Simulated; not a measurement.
## Worked sum: energy of one form of Li(BC)2 over another

Consider the energy of one form of Li(BC)2 over another. The value is E(A) − E(B), in meV per atom.

A: Li(BC)2 (Pmma), 10 atoms in the cell; this is a structure built by hand that this text hasn't matched to a measured one.
```xyz
10
Lattice="0.0000 2.7003 0.0000 0.0000 0.0000 4.6579 6.9326 0.0000 0.0000" Properties=species:S:1:pos:R:3 pbc="T T T"
B      1.7332     0.0000     1.5376
B      5.1995     1.3501     0.7564
C      5.1995     0.0000     1.5522
C      1.7332     1.3501     0.7852
Li     0.0000     1.3501     2.3290
Li     3.4663     1.3501     2.3290
B      1.7332     1.3501     3.9015
B      5.1995     0.0000     3.1203
C      5.1995     1.3501     3.8727
C      1.7332     0.0000     3.1057
```

B: Li(BC)2 (P-3m1), 5 atoms in the cell; this is a structure built by hand that this text hasn't matched to a measured one.
```yaml
crystal:
  lattice:
    - [2.70375, 0.00000, 0.00000]
    - [-1.35187, 2.34151, 0.00000]
    - [0.00000, 0.00000, 6.33240]
  atoms:
    - { symbol: Li, position: [0.00000, 0.00000, 0.00000] }
    - { symbol: B, position: [0.33333, 0.66667, 0.27645] }
    - { symbol: B, position: [0.66667, 0.33333, 0.72355] }
    - { symbol: C, position: [0.33333, 0.66667, 0.73363] }
    - { symbol: C, position: [0.66667, 0.33333, 0.26637] }
```

Setting: static, neutral cells (PAW) whose structures rest at the PBE+D3(BJ) level. The program runs with its default PAW set. Other levels take these structures. The lattices are those relaxed with PBE+D3(BJ), so at other levels the solids can be strained, which adds to the spread.

Total energies of the cells in eV, at zero smearing width. They compare only within one column; the weights balance every element.

| cell | atoms | weight | r2SCAN+D4 | LDA |
|---|---|---|---|---|
| A: Li(BC)2 (Pmma) | 10 | +1 | -2044.50178 | -1974.56506 |
| B: Li(BC)2 (P-3m1) | 5 | −2 | -1022.08483 | -987.17207 |

r2SCAN+D4: (-2044.50178) − 2 × (-1022.08483) = -0.332 eV; dividing by 10 atoms gives -33 meV/atom.

LDA: (-1974.56506) − 2 × (-987.17207) = -0.221 eV; dividing by 10 atoms gives -22 meV/atom.

What follows from the r2SCAN+D4 value: Against the thermal energy at 300 K, k_BT = 25.9 meV, the difference of 33.2 meV per atom is 1.3 k_BT. To turn the order at 1000 K, where k_BT = 86.2 meV, the higher one would need 0.39 k_B per atom more entropy.
